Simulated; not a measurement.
Given:

```
KNbO3
1.0
    4.20890     0.00000     0.00000
    0.00000     4.20890     0.00000
    0.00000     0.00000     4.20890
K Nb O
1 1 3
Direct
  0.00000   0.00000   0.00000
  0.50000   0.50000   0.50000
  0.00000   0.50000   0.50000
  0.50000   0.50000   0.00000
  0.50000   0.00000   0.50000
```

No spin polarisation.

Level of theory: r2SCAN, PAW, cutoff 500 eV, no SOC, earlier PAW set. Settings: 8×8×8 k-points, 0.05 eV Fermi–Dirac smearing.

**Question.** Predict the smallest direct gap and band gap.

**Answer.** 
```json
{
 "smallest_direct_gap": "2.24 eV",
 "band_gap": "1.57 eV"
}
```

The cells carry an imposed strain or load. Whether these cells are dynamically stable was not tested. The cell was made from KNbO₃ in the cubic perovskite structure (space group Pm-3m, No. 221) by this change: isotropic strain +5.32 %. Many cubic perovskites are stable only at high temperature; tilts and polar distortions were not tested. This is not the structure that KNbO3 has at room temperature and ambient pressure.
